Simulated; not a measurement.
Cost and result by functional for the surface energy, mean of two unlike faces, of the (100) surface of cubic CsSnBr3 (a phase of room or higher temperature, not the 0 K ground state) in its 1x1 cell (cut with top plane Br + Cs, bottom plane 2 Br + Sn), relaxed from an ideal cut (the real face may reconstruct), with unlike faces, outermost plane spacing 2.95 Å in the ideal cut, in the program (plane waves, PAW). Single points on the PBE structure, on one kind of machine; costs are rough ratios of the slab run's core time (references not counted) to the cheapest single point. r2SCAN's cost holds its higher cutoff (500 against 420 eV). Differences are taken against HSE06 for comparison alone: no measured value is at hand, so the table doesn't rank accuracy. HSE06 ran on a coarser k-mesh, which lowers its cost and carries part of its shift.

Set-up: 15 atoms, Br9Cs3Sn3, 14.7 Å thick at the start; mesh 5x5x1; 0.025 eV smearing; dipole correction on; all atoms relaxed; start symmetry kept, larger cells not searched; no spin, no spin-orbit, no U. These notes are the PBE run's.

```
functional                     relative cost  surface energy, mean of two unlike faces, (J/m²)  less HSE06 (J/m²)
-----------------------------  -------------  ------------------------------------------------  -----------------
RPBE                                       1                                              0.06              -0.05
LDA                                        1                                              0.13               0.02
PBEsol                                     1                                              0.10              -0.01
r2SCAN                                     2                                              0.11              -0.01
HSE06                                     20                                              0.11               0.00
PBE (the relaxed run's value)              –                                              0.09              -0.03
```

The values span 0.07 J/m², while the single points' costs differ by a factor of roughly 20. Differences are of unrounded values.

The program is a quantum-chemistry and plane-wave code.
